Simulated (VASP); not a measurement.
# CsPbCl3: transverse stress against strain

CsPbCl3 (cubic perovskite, Pm-3m, 37.642 Å³/atom and stress up to 0.01 GPa in the relaxed cell, cube axes along x, y and z) under a strain ε along a cube axis (axis z), the other axes held. PBE in VASP (plane waves, PAW), 480 eV, 6×6×6 Γ-centred mesh, Gaussian smearing 0.05 eV; ions are relaxed, or left where forces stay under 0.02 eV/Å, within the symmetry of each cell. Against the start cell, which lies near the measured one, the relaxed cell differs by 6.6 % in volume; the values below rest on it. Stress is positive for a compressed cell.

Here s stands for strain and y for stress xx.

```
strain (%)  stress xx (GPa)
----------  ---------------
-3.00                     ?
-1.50                  0.13
-1.00                  0.08
-0.50                  0.04
0.00                   0.00
0.50                  -0.04
1.00                  -0.08
1.50                  -0.12
```

Fit y against s with a straight line, and predict the withheld value at s = -3.00.

Means: s 0, y 0.001. About the means, the sum of products is -0.57500 and the sum of squares of s is 7.0000; the slope is their ratio. Least squares gives y = 0.001 - 0.0821·s. Residuals (row less fit): 0.006, -0.003, -0.002, -0.001, 0.000, 0.001, 0.002; standard error 0.003 (degrees of freedom: 5). The slope gives the elastic constant C12 = 8.2 ± 0.1 GPa (± standard error of the fit, which holds the terms cut off). At the withheld row, y = 0.001 - 0.0821 × (-3.0) = 0.247 GPa. The calculation gives 0.26 GPa, 0.013 GPa above the prediction (3.4 % of the range of y with the withheld row counted in). The row lies outside the fitted rows, so this is an extrapolation. The scatter of the fitted rows lies at the last printed digit.

The primitive cell can neither tilt nor turn polar against its symmetry, as such crystals can under strain. Spin-orbit coupling is left out, which can shift these values for the heavy elements here. CsPbCl3 is here the ideal cubic form; the compound distorts at low or room temperature. Rows are the converged runs of the series near zero and its far end, less any whose ions stayed unrelaxed beside relaxed ones; series whose fitted rows scatter by over a few per cent of the range, as at a crossing or softening among them, aren't shown in this form. Most that stay on the fit to the last digits aren't either.
